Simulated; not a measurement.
Al vacancy + 3 H in wurtzite AlN (start: the Al site; 3 H on the vacancy's neighbours; 96-site cell, 2×2×2 shifted sampling). Calculation: PBE, PAW (plane waves to 420 eV). Total energies of the localised charge states, counted from that of charge +1, and their image corrections (point charge with alignment); the host's valence-band maximum lies at 6.942 eV on the cells' energy zero and its gap is 4.03 eV.

```json
[
 {"charge": "+1", "moment (μB)": "1.0", "E − E(first) (eV)": "0.000", "correction (eV)": "0.096"},
 {"charge": "0", "moment (μB)": "not spin-polarised", "E − E(first) (eV)": "7.167", "correction (eV)": "0.000"}
]
```

Q: Derive the transition levels above the valence-band maximum and say which of them are thermodynamic.

A: A level is the Fermi energy at which two charges have equal formation energy: ε(q/q′) = [E(q′) + corr(q′) − E(q) − corr(q)] / (q − q′) − E_VBM.
ε(+1/0) = [(7.167 + 0.000) − (0.000 + 0.096)] / 1 − 6.942 = 0.13 eV
Thermodynamic levels at least 0.1 eV inside the gap: (+1/0) at 0.13 eV. It holds only to tenths of an eV in this cell, so these runs don't settle whether it lies in the gap or at the valence-band edge. Only the charges listed were compared. The geometries come from one start. Flagged in the runs: a host whose relaxation on this sampling wasn't shown to rest, a strain field that reaches the edge of the cell.
